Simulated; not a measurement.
## Unnamed-code run on AlN (P6_3/mmc, 4 atoms in the cell): self-consistent single point

Method of the run: PBE0, default PAW files made with PBE (plane waves; the unnamed code).

Input as run:

Unnamed-code input:
```yaml
crystal:
  lattice:
    - [3.325700, 0.000000, 0.000000]
    - [-1.662850, 2.880140, 0.000000]
    - [0.000000, 0.000000, 4.204729]
  atoms:
    - { symbol: Al, position: [0.333333, 0.666667, 0.750000] }
    - { symbol: Al, position: [0.666667, 0.333333, 0.250000] }
    - { symbol: N, position: [0.333333, 0.666667, 0.250000] }
    - { symbol: N, position: [0.666667, 0.333333, 0.750000] }
basis:
  ecutwfc: 420.0
kpoints:
  mp_grid: { grid: [6, 6, 4] }
hamiltonian:
  xc: pbe0
  pseudopotentials: { kind: paw }
scf:
  occupations: { method: fixed }
output:
  forces: true
  eigenvalues: true
  stress: true
```

Output (repeated stretches shortened):

```
WARN the atoms were moved onto the symmetric positions of the space group found under crystal.symmetry.tolerance 1.0e-5 (fractional …
WARN output.stress: scf.convergence.dr2_threshold = 1e-7 eV (the SCF's general default) is looser than the 4e-10 eV advised for a printed stress (1e-10 eV for …
WARN output.stress: scf.exx.energy_threshold = 1e-6 eV is looser than the 4e-8 eV advised for a stress under a hybrid functional (1e-8 eV for each atom of the …
WARN dft: RAYON_NUM_THREADS=1 ignored (pool sized by the plan → 1); use --threads N
Pseudopotentials: kind: paw
Pseudopotential: Al, paw, valence charge 3
Pseudopotential: N, paw, valence charge 5
davidson cushion auto → on  (no smearing: the cushion is to keep the highest requested band from converging to the state above it …
Crystal: 4 atoms, lattice volume = 40.275 Å³
Basis set: ecut = 420 eV, 771 PW (Γ), exchange–correlation on 48×48×60 points (8 copies of the dense FFT grid, shifted against one another)
Bands: 12, of which v1, the nominal top of the filled ones, is band 8 counted from 1 (7 counted from 0)
Symmetry: 24 space group operations
Space group: P63/mmc (ITA 194), of the structure as read, at distance tolerance 3.4e-5 Å
k-points: 21 of 144
PAW frozen core: Al, regenerated for the run's functional, and the local potential with it
PAW frozen core: N, regenerated for the run's functional, and the local potential with it
Initial density: superposition of atomic densities (neutral atoms: chi_scale 0, normalization atom), corrected by the library's trained network
Initial wavefunctions: pseudopotential atomic-orbital guess
Eigensolver: davidson
Functional: x = pbe(κ = 0.804, μ = 0.2195149727645171), c = pbe(β = 0.06672455060314922), warm-up for x = 0.75 pbe(κ = 0.804, μ = 0.2195149727645171) + 0.25 exact, c = pbe(β = 0.06672455060314922)
   [... inner SCF lines left out ...]
SCF 1 stopped early in 2 iterations: F = -1848.048900 eV  dr2 = 3.98e-4
Functional: x = 0.75 pbe(κ = 0.804, μ = 0.2195149727645171) + 0.25 exact, c = pbe(β = 0.06672455060314922)
Exchange kernel: α = 0.2500, full range, Wigner–Seitz truncation, v(0) = 11108.2483 eV·Å³, q-mesh 6×6×4, nearest image of the exchange supercell L = 16.82 Å, …
SCF 2 stopped early in 7 iterations: F = -1849.417672 eV  dr2 = 8.20e-7
hybrid outer 1: dexx = +8.015e-3 eV, tail = 9.00e-6 eV
Exchange kernel: α = 0.2500, full range, Wigner–Seitz truncation, v(0) = 11108.2483 eV·Å³, q-mesh 6×6×4, nearest image of the exchange supercell L = 16.82 Å, …
SCF 3 converged in 3 iterations: F = -1849.417710 eV  dr2 = 3.61e-9
hybrid outer 2: dexx = +1.063e-7 eV, tail = 1.05e-8 eV, Δε = 1.38e-3 eV (about 5.47e-5 eV left of the loop's levels)
the search or the solves at the SCF's close seem to have found levels that the self-consistency loop had missed (the run counts 1) …
hybrid SCF converged: 2 outer / 10 inner (+2 warm-up), last move |dexx| = 1.06e-7 eV, tail = 1.05e-8 eV
Stability not checked (fock_operator)
Free energy (F): -1849.417710 eV
Frozen-core exchange: fock
Harris-Foulkes:  -1849.417710 eV  (|F-HF|=2.72e-9)
Internal energy: -1849.417710 eV  (E = F + TS)
E sigma→0 (E₀):  -1849.417710 eV
Fermi energy:    7.658459 eV
--- Per-component energies (eV) ---
  E_band       = 9.725009
  E_kinetic    = 320.468545
  E_local      = -435.853296  (includes V_loc(G=0)·N_el)
  E_nonlocal   = 106.760839
  E_hartree    = 155.181391
  E_xc         = -158.244314
  E_vxc        = -168.220073  (∫ρ·V_xc dr)
  E_exx        = -42.437054  (= α·E_x^exact, valence–valence)
  E_paw        = -1194.093104  (= ΣΔE_a)
  E_vpaw       = -38.918673  (= ΣTr[D̂ρ^β])
  E_aug_tail   = 0.000195  (compensation charges beyond the density's cutoff)
  E_ewald      = -601.069878
  E_core_change = -0.131034  (= ΣΔE_core)
  E_smearing   = -0.000000  (= −TS)
  E_closure    = -0.000000  (closes the sum)
  Σ components = -1849.417710   (vs F -1849.417710, Δ=0.00e0)
--- Forces (eV/Å), atoms counted from 1 ---
  atom   1  Al    -0.00000000    -0.00000000     0.00000000
   [... zero for the other atoms too ...]
  max |Σ_I F_I| component: 2.78e-17 eV/Å
--- Stress (GPa, compression-positive) ---
       -8.440953      -0.000000      -0.000000
        0.000000      -8.440953       0.000000
       -0.000000       0.000000      -7.937138
  P = ⅓ Tr σ = -8.2730 GPa (-82.730 kbar)
  The stress holds the Pulay correction. Without it, at fixed plane waves, as pw.x and ABINIT print it: P = -8.6449 GPa
--- Band table (eV; the first three rows and the last of 21) ---
  k-point 0: bands = ["-10.6639", "-6.8932", "0.2517", "4.1405", "4.1405", "5.9394", "5.9394", "7.6585", "12.7972", "14.0749", "18.0850", "18.0850"]
  k-point 1: bands = ["-10.2678", "-7.7110", "1.3312", "4.3790", "4.3790", "5.6527", "5.6527", "6.1695", "13.9765", "14.7366", "17.7879", "17.7879"]
  k-point 2: bands = ["-9.1660", "-9.1660", "3.6301", "3.6301", "4.9912", "4.9912", "4.9912", "4.9912", "15.3493", "15.3493", "18.2497", "18.2497"]
  k-point 20: bands = ["-7.8133", "-7.8133", "0.2897", "0.2897", "2.1622", "2.1622", "6.7730", "6.7730", "16.6623", "16.6623", "17.8384", "17.8384"]
```

The run converged, with 12 iterations in all over 3 SCF loops.

This is not wurtzite, the stable form of AlN at ambient conditions, but a form with flat layers stacked as in hexagonal BN. The starting cell comes from a database of computed structures (which also holds hypothetical and non-ambient phases and stackings), without a prior relaxation at this level. Its lattice was rescaled by a random factor within 2.5 % of one. With a pressure of about -8 GPa the cell is away from its equilibrium volume at this level. The unnamed code's pressure includes its estimate of the finite-basis (Pulay) stress.

Cost on one core of a shared machine: roughly 40 s.
